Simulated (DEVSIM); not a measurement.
Device: TaN/ZrO2/n-In0.53Ga0.47As capacitor, at 500 K.

```tsv
layer (left to right)	material	thickness (nm)	Nd (cm⁻³)
1	ZrO2	12.0	-
2	In0.53Ga0.47As	17000	1.1e15
```

Metal gate on the left, work function 4.4 eV. Fixed charge at the semiconductor interface -3.1e10 cm⁻² (in units of +e); no interface traps.

The device is made up for the run: typed textbook-type constants, with dimensions and the other settings drawn at random. Values at 300 K; Nc and Nv go as T^1.5, mobilities as T to minus their exponent, the gap by Varshni's rule with the affinity fixed.

```
parameter         ZrO2  In0.53Ga0.47As
----------------  ----  --------------
gap (eV)           5.7            0.74
affinity (eV)      2.6            4.51
permittivity        25            13.9
Nc (cm⁻³)            -          2.1e17
Nv (cm⁻³)            -          7.7e18
Varshni α (eV/K)     -         0.00035
Varshni β (K)        -             190
```

DEVSIM, 1D Poisson equation in equilibrium, Boltzmann statistics, complete ionisation; no quantum confinement or tunnelling. Metal contacts follow the ideal Schottky-Mott rule: no Fermi-level pinning, no interface dipoles.

**Question.** Tabulate band edges, carrier densities and field at -0.55 V on the gate.

**Answer.** Energies count from the Fermi level of the right contact; mesh points crowd at the junctions.

| x (μm) | Ec (eV) | Ev (eV) | n (cm⁻³) | p (cm⁻³) | field (V/cm) |
|---|---|---|---|---|---|
| 0.000 | 2.350 | -3.350 | < 1e2 | < 1e2 | -11000 |
| 0.001657 | 2.348 | -3.352 | < 1e2 | < 1e2 | -11000 |
| 0.005206 | 2.344 | -3.356 | < 1e2 | < 1e2 | -11000 |
| 0.009573 | 2.339 | -3.361 | < 1e2 | < 1e2 | -11000 |
| 0.01200 | 0.427 | -0.251 | 2.3e13 | 4.9e16 | -17000 |
| 0.01384 | 0.422 | -0.255 | 2.5e13 | 4.4e16 | -23000 |
| 0.01858 | 0.412 | -0.265 | 3.2e13 | 3.5e16 | -20000 |
| 0.03891 | 0.378 | -0.299 | 7.0e13 | 1.6e16 | -14000 |
| 0.08337 | 0.332 | -0.346 | 2.0e14 | 5.4e15 | -7900 |
| 0.1982 | 0.275 | -0.402 | 7.6e14 | 1.5e15 | -2900 |
| 0.5116 | 0.242 | -0.435 | 1.6e15 | 6.8e14 | -220 |
| 1.766 | 0.240 | -0.438 | 1.7e15 | 6.4e14 | ≈ 0 |
| 4.545 | 0.240 | -0.438 | 1.7e15 | 6.4e14 | ≈ 0 |
| 10.75 | 0.240 | -0.438 | 1.7e15 | 6.4e14 | ≈ 0 |
| 15.29 | 0.240 | -0.438 | 1.7e15 | 6.4e14 | ≈ 0 |
| 16.34 | 0.240 | -0.438 | 1.7e15 | 6.4e14 | ≈ 0 |
| 16.75 | 0.240 | -0.438 | 1.7e15 | 6.4e14 | ≈ 0 |
| 16.92 | 0.240 | -0.438 | 1.7e15 | 6.4e14 | ≈ 0 |
| 16.99 | 0.240 | -0.438 | 1.7e15 | 6.4e14 | ≈ 0 |
| 17.00 | 0.240 | -0.438 | 1.7e15 | 6.4e14 | ≈ 0 |
| 17.01 | 0.240 | -0.438 | 1.7e15 | 6.4e14 | ≈ 0 |
| 17.01 | 0.240 | -0.438 | 1.7e15 | 6.4e14 | ≈ 0 |
